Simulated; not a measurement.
WS2: S → Cl

Start from WS₂ in the 2H-MoS2 type structure (space group P6_3/mmc, No. 194; a = 3.1148 Å, c = 11.7735 Å; layered, stacked along the Cartesian z axis).

Modification: every S is replaced by Cl, then cell and atoms are relaxed.

Level of theory: Kohn–Sham DFT with the PBEsol-D3(BJ) functional, run with PAW and 420 eV plane waves, no spin-orbit coupling. Γ-centred 18×18×4 mesh, Fermi–Dirac width 0.05 eV, for the changed cell.

```json
[
 {"quantity": "volume per atom", "base": "16.49 Å³", "changed": "16.74 Å³", "shift": "+0.25 Å³"},
 {"quantity": "density", "base": "8.33 g/cm³", "changed": "8.42 g/cm³", "shift": "+0.099 g/cm³"},
 {"quantity": "lattice parameter a", "base": "3.115 Å", "changed": "2.979 Å", "shift": "-0.1355 Å"},
 {"quantity": "c/a ratio", "base": "3.780", "changed": "4.385", "shift": "+0.605"},
 {"quantity": "space group", "base": "P6_3/mmc (No. 194)", "changed": "P6_3/mmc (No. 194)", "shift": "–"},
 {"quantity": "shortest interatomic distance", "base": "2.389 Å", "changed": "2.515 Å", "shift": "+0.126 Å"},
 {"quantity": "band gap", "base": "0.65 eV", "changed": "zero", "shift": "–"}
]
```

Cost of the whole job for the changed cell (relaxation, final SCF and bands): roughly 5 core-minutes.

With W present, leaving out spin-orbit coupling can change the band edges. Stability against distortions was not tested. As relaxed here, WCl2 is a hypothetical phase, not in the database extracts checked. No Hubbard U is applied, and correlation can decide whether such a compound is a metal. All final runs are without spin polarisation. WCl2 has a high density of states at the Fermi level and may be magnetic at this level.
